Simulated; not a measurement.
Base system: W in the bcc (W type) structure (space group Im-3m, No. 229).

```xyz
1
Lattice="-1.5918 1.5918 1.5918 1.5918 -1.5918 1.5918 1.5918 1.5918 -1.5918" Properties=species:S:1:pos:R:3 pbc="T T T"
W      0.0000     0.0000     0.0000
```

Cartesian axes are those of the cell as printed.

Method: DFT with PBE, PAW potentials and a 420 eV plane-wave cutoff, spin-orbit coupling left out.

Before the change:

| Item | Result |
|---|---|
| Shortest interatomic distance | 2.757 Å |

It is then changed as follows: a free-standing slab of 4 layers (4 atoms, 1 a layer) is cut normal to [110], with 15 Å of vacuum and the in-plane cell held at bulk.

Question: How does this affect the excess energy per area of both faces, shortest interatomic distance and change of the spacing d12 from its bulk value of 2.251 Å?

Answer: The excess energy per area of both faces (slab less bulk energy over the cell's area: twice a surface energy) is 6.6 J/m² (uncertain by up to 0.09 J/m²); the shortest interatomic distance decreases by 0.062 Å to 2.695 Å; the change of the spacing d12 from its bulk value of 2.251 Å amounts to -3.4 %.

Slab and bulk use different k-meshes, which limits the precision of the excess energy. No phonon test of stability was made. The final runs are not spin-polarised.
